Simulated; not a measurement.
Start of a relaxation of Ti(Si,Ge)2 alloy cell Ti2Ge3Si (TiSi2 (C54) type start), prepared with a machine-learned potential:

```xyz
24
Lattice="-4.9846 4.2616 -4.4290 4.9854 4.2645 4.4308 4.9828 4.2626 -4.4260" Properties=species:S:1:pos:R:3 pbc="T T T"
Ti    -2.4900     4.2585    -4.4399
Ti     4.9807     4.2686     0.0263
Ti     2.4728     4.2823    -4.4405
Ti    -0.0002     4.2739     0.0174
Ti    -1.2430     6.4054    -2.2056
Ti     1.2568     2.1380    -2.2239
Ti     3.7271     6.4081    -2.1979
Ti     1.2561     6.4032    -6.6590
Si     2.4809     2.7666     0.0111
Ge     4.9447     7.1664     0.0356
Si     2.5753     7.0492    -4.4776
Ge    -0.0166     7.1758     0.0014
Ge     2.4341     5.5715    -0.0468
Ge     0.0591     5.7602    -4.3979
Ge     2.4876     9.8680    -4.4223
Ge    -0.0010     1.5130     0.0017
Ge     1.3014     7.6949    -2.2564
Ge     3.6379     3.6098    -2.1626
Ge     6.2625     7.7449    -2.2296
Si    -1.2179     3.6590    -2.2013
Si     1.1479     4.8685    -2.2291
Ge     3.7665     9.2889    -2.1888
Ge     1.2885     9.1505    -6.6242
Ge     3.7399     5.0864     2.2121
```

Computed with PBE (plane waves to 420 eV, PAW). Spin–orbit coupling is left out; the runs are not spin-polarised. Its k-point mesh 5×5×5, Fermi–Dirac width 0.05 eV.

Held fixed: nothing of the cell; free forces relaxed under 0.03 eV/Å.

Question: What does it relax into, and how much energy is released?

Answer: The energy falls by 0.274 eV, and the end has space group P1.

```xyz
24
Lattice="-5.0068 4.2843 -4.3799 5.0044 4.2851 4.3834 5.0028 4.2814 -4.3781" Properties=species:S:1:pos:R:3 pbc="T T T"
Ti    -2.4917     4.2970    -4.3612
Ti     5.0021     4.2660     0.0009
Ti     2.4885     4.3189    -4.3599
Ti    -0.0027     4.2650    -0.0311
Ti    -1.2510     6.3996    -2.2029
Ti     1.2463     2.1771    -2.1682
Ti     3.7284     6.4167    -2.2099
Ti     1.2746     6.4416    -6.5546
Si     2.5106     2.8371     0.0092
Ge     4.9595     7.1380     0.0287
Si     2.5478     7.1546    -4.4159
Ge    -0.0121     7.1429     0.0066
Ge     2.4553     5.6796    -0.0352
Ge     0.0415     5.7478    -4.3562
Ge     2.4905     9.9945    -4.3652
Ge     0.0097     1.4596     0.0055
Ge     1.2908     7.8273    -2.2189
Ge     3.6928     3.5879    -2.1524
Ge     6.2832     7.8451    -2.2067
Si    -1.2671     3.5755    -2.1691
Si     1.2057     4.9722    -2.2007
Ge     3.7766     9.2719    -2.1781
Ge     1.2551     9.2482    -6.5580
Ge     3.7608     5.0108     2.1888
```
